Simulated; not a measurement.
Levels about the gap of amorphous Si24O48Mg (73 atoms in a cell of 1090 Å³, 2.23 g/cm³; zone centre alone, so wide bands show as single levels with stretches between that a denser mesh fills), at the geometry that PBE relaxed, where it gives 0.0 GPa on a denser mesh. The participation number counts the atoms over which a state spreads; weights are charges in smoothed Voronoi cells. The levels come from a single point, so bond lengths are those of that geometry. Method of the levels: PBE, scalar-relativistic without spin-orbit coupling. Sampling: the zone centre alone; Fermi-Dirac width 0.02 eV; no spin polarisation. The usual formal charges leave 2 electrons over, so the level spacing at the Fermi energy parts defect or band states and needn't be the band gap. At PBE the levels at the filled edge of the gap are localised (band-tail or defect states). The cell holds a Si–Si bond, which takes up the 2 electrons left over; the filled level at -0.60 eV, with its unusually large weight on Si, fits this bond and is no plain valence-band state.

The cell was made by melting and quenching with the CHGNet potential and then relaxed with DFT. O atoms were pushed apart under 1.9 Å during the dynamics, to hinder bonds among them. The hot cell started wider than the set density and was brought back towards it in steps. It is the lowest in DFT energy of 2 quenches. It is a model cell: composition and starting density were chosen by hand, and all elements were melted together. No dispersion term was used. Its density started from a set value of 2.22 and ended at 2.23 g/cm³. The quench (nominally 320 K/ps over its main leg) was far faster than any real one, so the model tends to hold more defects than a real film. A cell of this size samples the disorder only roughly. The volume was free in the relaxation, at fixed shape. Stress components on the final sampling reach 1.7 GPa.

```json
[
 {"E - E(highest filled), eV": "-1.10", "filling": "filled", "participation number": "22.0", "largest on": "O, 2 neighbours", "weight O": "0.96", "weight Si": "0.04", "weight Mg": "0.00"},
 {"E - E(highest filled), eV": "-1.06", "filling": "filled", "participation number": "15.1", "largest on": "O, 2 neighbours", "weight O": "0.96", "weight Si": "0.04", "weight Mg": "0.00"},
 {"E - E(highest filled), eV": "-0.60", "filling": "filled", "participation number": "11.0", "largest on": "Si, 4 neighbours", "weight O": "0.65", "weight Si": "0.35", "weight Mg": "0.01"},
 {"E - E(highest filled), eV": "-0.48", "filling": "filled", "participation number": "3.6", "largest on": "O, 2 neighbours", "weight O": "0.93", "weight Si": "0.04", "weight Mg": "0.02"},
 {"E - E(highest filled), eV": "-0.28", "filling": "filled", "participation number": "3.2", "largest on": "O, 2 neighbours", "weight O": "0.91", "weight Si": "0.07", "weight Mg": "0.02"},
 {"E - E(highest filled), eV": "-0.24", "filling": "filled", "participation number": "3.3", "largest on": "O, 2 neighbours", "weight O": "0.93", "weight Si": "0.06", "weight Mg": "0.01"},
 {"E - E(highest filled), eV": "0.00", "filling": "filled", "participation number": "3.0", "largest on": "O, 2 neighbours", "weight O": "0.95", "weight Si": "0.04", "weight Mg": "0.01"},
 {"E - E(highest filled), eV": "4.31", "filling": "empty", "participation number": "63.4", "largest on": "O, 3 neighbours", "weight O": "0.71", "weight Si": "0.27", "weight Mg": "0.02"},
 {"E - E(highest filled), eV": "5.06", "filling": "empty", "participation number": "9.0", "largest on": "Si, 4 neighbours", "weight O": "0.47", "weight Si": "0.52", "weight Mg": "0.01"},
 {"E - E(highest filled), eV": "5.64", "filling": "empty", "participation number": "34.1", "largest on": "Si, 4 neighbours", "weight O": "0.60", "weight Si": "0.36", "weight Mg": "0.04"},
 {"E - E(highest filled), eV": "5.86", "filling": "empty", "participation number": "35.1", "largest on": "O, 2 neighbours", "weight O": "0.62", "weight Si": "0.35", "weight Mg": "0.02"},
 {"E - E(highest filled), eV": "5.94", "filling": "empty", "participation number": "47.4", "largest on": "Si, 4 neighbours", "weight O": "0.62", "weight Si": "0.37", "weight Mg": "0.01"},
 {"E - E(highest filled), eV": "6.06", "filling": "empty", "participation number": "32.1", "largest on": "O, 2 neighbours", "weight O": "0.62", "weight Si": "0.38", "weight Mg": "0.00"},
 {"E - E(highest filled), eV": "6.24", "filling": "empty", "participation number": "32.4", "largest on": "Si, 4 neighbours", "weight O": "0.60", "weight Si": "0.39", "weight Mg": "0.01"}
]
```

Most localised among these is the filled level at +0.00 eV, on a O atom, which has 2 neighbours (Si 1.57 Å, Mg 1.86 Å).
